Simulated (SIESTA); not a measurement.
# Several settings converged on the (001) slab of NaF (cut from a parent of space group no. 225; 8 atoms in the cell)

```
NaF
1.0
    3.28373     0.00000     0.00000
   -3.28373     3.28373     0.00000
    0.00000     0.00000    20.96580
F Na
4 4
Direct
  0.00000   0.50000   0.44462
  0.00000   0.00000   0.33388
  0.00000   0.50000   0.66612
  0.00000   0.00000   0.55537
  0.00000   0.00000   0.44462
  0.00000   0.50000   0.33388
  0.00000   0.00000   0.66612
  0.00000   0.50000   0.55537
```

Base method: GGA PBE, numerical atomic orbitals TZP, PseudoDojo PBE standard norm-conserving potentials (rewritten from UPF to PSML) in SIESTA.

Base settings: XC.functional = GGA; XC.authors = PBE; potentials = PseudoDojo PBE standard; PAO.BasisSize = TZP; PAO.EnergyShift = 0.005 Ry; MeshCutoff = 400 Ry; kgrid.MonkhorstPack = 5 5 1; OccupationFunction = FD; ElectronicTemperature = 116.05 K; MaxSCFIterations = 150.

Core times come from one kind of shared machine, to one figure; runs under 30 s give none.

**The vacuum**

The mesh stays at the base's, so the ladder's end is converged at best in this setting alone.

Only quantities that move along the ladder and can be compared are tabulated; forces are left out, as grid noise moves with the cell.

```tsv
vacuum between outermost atoms (Å)	free energy less the last step's (meV/atom)	gap on the mesh (eV)	core time / last (rough)
3.0	-51.50	5.737	1
5.0	-10.37	5.040	1
7.0	-0.71	5.176	0.8
10.0	0.22	5.595	1
14.0	0.09	5.595	1.0
30.0	0.00	5.595	1
```

Smallest vacuum between outermost atoms (Å) that holds the free energy within 5 meV/atom of the last step, with all finer ones: 7.0; the step before is off by 10 meV/atom.

Smallest vacuum between outermost atoms (Å) that holds the gap on the mesh within 0.05 eV of the last step, with all finer ones: 10.0; the step before is off by 0.42 eV.

**The cutoff of the real-space grid**

The k-point mesh stays at the base's, so the ladder's end is converged at best in this setting alone.

Only quantities that move along the ladder and can be compared are tabulated.

```tsv
MeshCutoff	free energy less the last step's (meV/atom)	largest difference of a force vector from the last step's (eV/Å)	core time / last (rough)
200 Ry (240 Ry used)	-6.55	0.085	–
240 Ry (279 Ry used)	-3.43	0.057	0.2
280 Ry (328 Ry used)	-1.84	0.044	0.3
400 Ry (460 Ry used)	-0.66	0.019	0.4
480 Ry (627 Ry used)	-0.34	0.011	0.6
800 Ry (921 Ry used)	0.00	0.000	1
```

Coarsest MeshCutoff that holds the free energy within 2 meV/atom of the last step, with all finer ones: 280 Ry (328 Ry used), at about 0.3 of the last step's time; the step before is off by 3.4 meV/atom.

Coarsest MeshCutoff that holds the forces within 0.01 eV/Å: not settled: the last two steps still differ by 0.011 eV/Å, over half the tolerance, so the ladder does not show it.

On the base run: the starting cell has typed, rounded lattice constants, without a prior relaxation at this level. The slab is cut from that crystal, and its faces are unrelaxed. Its lattice was rescaled by up to half a per cent. Spin polarisation is off, which suits this closed-shell ionic slab with non-polar faces; a gap of a slab can lie between surface states. Values carry the incompleteness of an atom-centred basis.
